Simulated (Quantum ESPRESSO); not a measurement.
## Quantum ESPRESSO run on Co₃Si (P6_3/mmc, 8 atoms in the cell): self-consistent single point

Method of the run: PBEsol, PSlibrary PAW (PBE) pseudopotentials (plane waves; Quantum ESPRESSO).

Input:

```fortran
&CONTROL
  calculation = 'scf'
  outdir = './work'
  pseudo_dir = './'
  verbosity = 'high'
  tprnfor = .true.
  tstress = .true.
/
&SYSTEM
  ibrav = 0
  nat = 8
  ntyp = 2
  ecutwfc = 50
  ecutrho = 300
  occupations = 'smearing'
  smearing = 'gauss'
  degauss = 0.0036749
  input_dft = 'pbesol'
/
&ELECTRONS
  conv_thr = 1.0d-10
  mixing_beta = 0.7
/
ATOMIC_SPECIES
Co    58.9332  Co.pbe-n-kjpaw_psl.1.0.0.UPF
Si    28.0850  Si.pbe-n-kjpaw_psl.1.0.0.UPF
CELL_PARAMETERS {angstrom}
   5.0640559179     0.0000000000     0.0000000000
  -2.5320279590     4.3856010711     0.0000000000
   0.0000000000     0.0000000000     4.0427110000
ATOMIC_POSITIONS {crystal}
Co    0.1674750000    0.3349500000    0.7500000000
Co    0.8325250000    0.6650500000    0.2500000000
Co    0.8325250000    0.1674750000    0.2500000000
Co    0.1674750000    0.8325250000    0.7500000000
Co    0.6650500000    0.8325250000    0.7500000000
Co    0.3349500000    0.1674750000    0.2500000000
Si    0.6666666667    0.3333333333    0.7500000000
Si    0.3333333333    0.6666666667    0.2500000000
K_POINTS {automatic}
5 5 6  0 0 0
```

Log, with long lists cut:

```
     file Co.pbe-n-kjpaw_psl.1.0.0.UPF: wavefunction(s)  4S 3D renormalized
     file Si.pbe-n-kjpaw_psl.1.0.0.UPF: wavefunction(s)  3S 3P renormalized

     Message from routine setup:
     using ibrav=0 with symmetry is DISCOURAGED, use correct ibrav instead
     G-vector sticks info
     --------------------
     sticks:   dense  smooth     PW     G-vecs:    dense   smooth      PW
     Sum        1891    1261    367                53185    29027    4549

     bravais-lattice index     =            0
     lattice parameter (alat)  =       9.5697  a.u.
     unit-cell volume          =     605.8944 (a.u.)^3
     number of atoms/cell      =            8
     number of atomic types    =            2
     number of electrons       =        62.00
     number of Kohn-Sham states=           37
     kinetic-energy cutoff     =      50.0000  Ry
     charge density cutoff     =     300.0000  Ry
     scf convergence threshold =      1.0E-10
     mixing beta               =       0.7000
     number of iterations used =            8  plain     mixing
     Exchange-correlation= PBESOL
                           (   1   4  10   8   0   0   0)

     crystal axes: (cart. coord. in units of alat)
               a(1) = (   1.000000   0.000000   0.000000 )
               a(2) = (  -0.500000   0.866025   0.000000 )
               a(3) = (   0.000000   0.000000   0.798315 )

     reciprocal axes: (cart. coord. in units 2 pi/alat)
               b(1) = (  1.000000  0.577350 -0.000000 )
               b(2) = (  0.000000  1.154701  0.000000 )
               b(3) = (  0.000000 -0.000000  1.252639 )

     ./Co.pbe-n-kjpaw_psl.1.0.0.UPF
     Pseudo is Projector augmented-wave + core cor, Zval =  9.0
     Shape of augmentation charge: PSQ
     Using radial grid of 1193 points,  6 beta functions with:
     Q(r) pseudized with 0 coefficients

     ./Si.pbe-n-kjpaw_psl.1.0.0.UPF
   [... lines left out ...]
         1        Co     tau(   1) = (  0.1674750  0.3349500  0.7500000  )
         2        Co     tau(   2) = (  0.8325250  0.6650500  0.2500000  )
         3        Co     tau(   3) = (  0.8325250  0.1674750  0.2500000  )
         4        Co     tau(   4) = (  0.1674750  0.8325250  0.7500000  )
         5        Co     tau(   5) = (  0.6650500  0.8325250  0.7500000  )
         6        Co     tau(   6) = (  0.3349500  0.1674750  0.2500000  )
         7        Si     tau(   7) = (  0.6666667  0.3333333  0.7500000  )
         8        Si     tau(   8) = (  0.3333333  0.6666667  0.2500000  )

     number of k points=    20  Gaussian smearing, width (Ry)=  0.0037
                       cart. coord. in units 2pi/alat
        k(    1) = (   0.0000000   0.0000000   0.0000000), wk =   0.0133333
        k(    2) = (   0.0000000   0.0000000   0.2087731), wk =   0.0266667
        k(    3) = (   0.0000000   0.0000000   0.4175462), wk =   0.0266667
   [... 17 lines left out ...]

     Dense  grid:    53185 G-vectors     FFT dimensions: (  54,  54,  48)

     Smooth grid:    29027 G-vectors     FFT dimensions: (  45,  45,  36)

     Initial potential from superposition of free atoms

     starting charge      61.9972, renormalised to      62.0000
     Self-consistent Calculation

     iteration #  1     ecut=    50.00 Ry     beta= 0.70
     Davidson diagonalization with overlap

---- Real-time Memory Report at c_bands before calling an iterative solver
           220 MiB given to the printing process from OS
            91 MiB allocation reported by mallinfo(arena+hblkhd)
------------------
     ethr =  1.00E-02,  avg # of iterations =  2.0

     Threshold (ethr) on eigenvalues was too large:
     Diagonalizing with lowered threshold

     Davidson diagonalization with overlap

---- Real-time Memory Report at c_bands before calling an iterative solver
           274 MiB given to the printing process from OS
           104 MiB allocation reported by mallinfo(arena+hblkhd)
------------------
     ethr =  4.85E-04,  avg # of iterations =  3.9

     total energy              =   -1049.13068934 Ry
     estimated scf accuracy    <       0.20458339 Ry

     iteration #  2     ecut=    50.00 Ry     beta= 0.70
     Davidson diagonalization with overlap

   [... lines left out ...]
------------------
     ethr =  3.30E-04,  avg # of iterations =  4.0

     total energy              =   -1049.22608903 Ry
     estimated scf accuracy    <       0.00925872 Ry

   [... 10 blocks of this kind left out ...]

     iteration # 14     ecut=    50.00 Ry     beta= 0.70
     Davidson diagonalization with overlap

---- Real-time Memory Report at c_bands before calling an iterative solver
           292 MiB given to the printing process from OS
           121 MiB allocation reported by mallinfo(arena+hblkhd)
------------------
     ethr =  5.78E-13,  avg # of iterations =  7.0

     total energy              =   -1049.23452095 Ry
     estimated scf accuracy    <          2.8E-10 Ry

     iteration # 15     ecut=    50.00 Ry     beta= 0.70
     Davidson diagonalization with overlap

---- Real-time Memory Report at c_bands before calling an iterative solver
           292 MiB given to the printing process from OS
           121 MiB allocation reported by mallinfo(arena+hblkhd)
------------------
     ethr =  4.52E-13,  avg # of iterations =  2.0
     End of self-consistent calculation

          k = 0.0000 0.0000 0.0000 (  3653 PWs)   bands (ev):

     1.7316   5.3911   8.7801   8.7801   8.8093   8.8910   8.8910   9.3299
     9.3747   9.9623   9.9623  10.2904  10.2904  10.5812  11.1065  11.2163
    11.4275  11.6160  11.6160  11.7154  11.7154  12.4972  12.4972  12.6199
    12.6199  12.8981  12.8981  12.9357  12.9357  12.9760  13.6277  13.7588
    13.7936  13.8718  14.2701  14.2701  15.0201

     occupation numbers
     1.0000   1.0000   1.0000   1.0000   1.0000   1.0000   1.0000   1.0000
     1.0000   1.0000   1.0000   1.0000   1.0000   1.0000   1.0000   1.0000
     1.0000   1.0000   1.0000   1.0000   1.0000   1.0000   1.0000   1.0000
     1.0000   1.0000   1.0000   1.0000   1.0000   1.0000   0.0000   0.0000
     0.0000   0.0000   0.0000   0.0000   0.0000

          k = 0.0000 0.0000 0.2088 (  3611 PWs)   bands (ev):

     1.9720   5.2579   8.5313   8.8487   8.8487   8.9280   9.0724   9.0724
     9.4144  10.0612  10.0612  10.2331  10.2331  10.5821  11.0481  11.5525
    11.6184  11.6184  11.6519  11.7640  11.7640  12.4752  12.4752  12.4922
    12.4922  12.7238  12.9022  12.9022  12.9194  12.9194  13.5094  13.6904
    13.7852  13.8026  14.0706  14.0706  14.8698

     occupation numbers
     1.0000   1.0000   1.0000   1.0000   1.0000   1.0000   1.0000   1.0000
     1.0000   1.0000   1.0000   1.0000   1.0000   1.0000   1.0000   1.0000
     1.0000   1.0000   1.0000   1.0000   1.0000   1.0000   1.0000   1.0000
     1.0000   1.0000   1.0000   1.0000   1.0000   1.0000   0.0000   0.0000
     0.0000   0.0000   0.0000   0.0000   0.0000

   [... 18 blocks of this kind left out ...]

     the Fermi energy is    13.2868 ev

!    total energy              =   -1049.23452095 Ry
     estimated scf accuracy    <          9.4E-13 Ry
     smearing contrib. (-TS)   =      -0.00107185 Ry
     internal energy E=F+TS    =   -1049.23344910 Ry

     The total energy is F=E-TS. E is the sum of the following terms:
     one-electron contribution =     -21.06580259 Ry
     hartree contribution      =      94.16954134 Ry
     xc contribution           =    -206.08398417 Ry
   [... lines left out ...]
      -> PAW hartree energy PS =    -374.94892426 Ry
      -> PAW xc energy AE      =    -781.26456603 Ry
      -> PAW xc energy PS      =     204.59615140 Ry
      -> total E_H with PAW    =      95.08762544 Ry
      -> total E_XC with PAW   =    -782.75239880 Ry

     convergence has been achieved in  15 iterations

     Forces acting on atoms (cartesian axes, Ry/au):

     atom    1 type  1   force =    -0.00000000   -0.00773359   -0.00000000
     atom    2 type  1   force =     0.00000000    0.00773359   -0.00000000
     atom    3 type  1   force =     0.00669749   -0.00386680   -0.00000000
     atom    4 type  1   force =    -0.00669749    0.00386680   -0.00000000
     atom    5 type  1   force =     0.00669749    0.00386680   -0.00000000
     atom    6 type  1   force =    -0.00669749   -0.00386680    0.00000000
     atom    7 type  2   force =    -0.00000000   -0.00000000    0.00000000
     atom    8 type  2   force =    -0.00000000   -0.00000000   -0.00000000

     Total force =     0.018943     Total SCF correction =     0.000002

          total   stress  (Ry/bohr**3)                   (kbar)     P=     -233.85
  -0.00156352  -0.00000000   0.00000000         -230.00       -0.00        0.00
  -0.00000000  -0.00156352   0.00000000           -0.00     -230.00        0.00
   0.00000000   0.00000000  -0.00164198            0.00        0.00     -241.54

   JOB DONE.
```

The run converged in 15 iterations.

The starting cell comes from a database of computed structures (which also holds hypothetical and non-ambient phases and stackings), without a prior relaxation at this level. Its lattice was rescaled by a random factor within 2.5 % of one. Spin polarisation is off, so the energy, forces and pressure are those of a non-magnetic state, while this cobalt-rich compound is expected to be ferromagnetic. With a pressure of about -23 GPa the cell is away from its equilibrium volume at this level.

Cost on one core of a shared machine: roughly 4 min.
